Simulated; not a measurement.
Here is the system:

```xyz
6
Lattice="3.7367 0.0000 0.0000 0.0000 3.7367 0.0000 0.0000 0.0000 6.1627" Properties=species:S:1:pos:R:3 pbc="T T T"
Bi     0.0000     1.8683     4.8672
Bi     1.8683     0.0000     1.2955
O      0.0000     0.0000     0.0000
O      1.8683     1.8683     0.0000
F      1.8683     0.0000     4.0031
F      0.0000     1.8683     2.1597
```

No spin polarisation.

0.258 electrons added to each cell, a density of 3.0×10^21 cm⁻³, with a uniform compensating background at fixed cell and a 300 K Fermi–Dirac width.

Computed with PBEsol, PAW, 420 eV (no spin-orbit coupling). Γ-centred 13×13×8 mesh, Fermi–Dirac width 0.0259 eV.

### Question
Predict the Fermi level from band edge, gap character and gap between the host's bands.

### Answer
- Fermi level relative to the doped band's edge (positive inside the band; to 0.05 eV): +0.70 eV
- Gap character: direct at Z
- Gap between the host's bands: 3.15 eV

Charged cell with a jellium background: band edges are those of the host's band count, energies are not comparable with the neutral cell, and many-body gap narrowing is missing. Spin-orbit coupling, missing from the scalar runs, can matter with Bi. Whether these cells are dynamically stable was not tested. The cell was made from BiOF (space group P4/nmm, No. 129) by this change: electrons 3.0×10^21 cm⁻³.
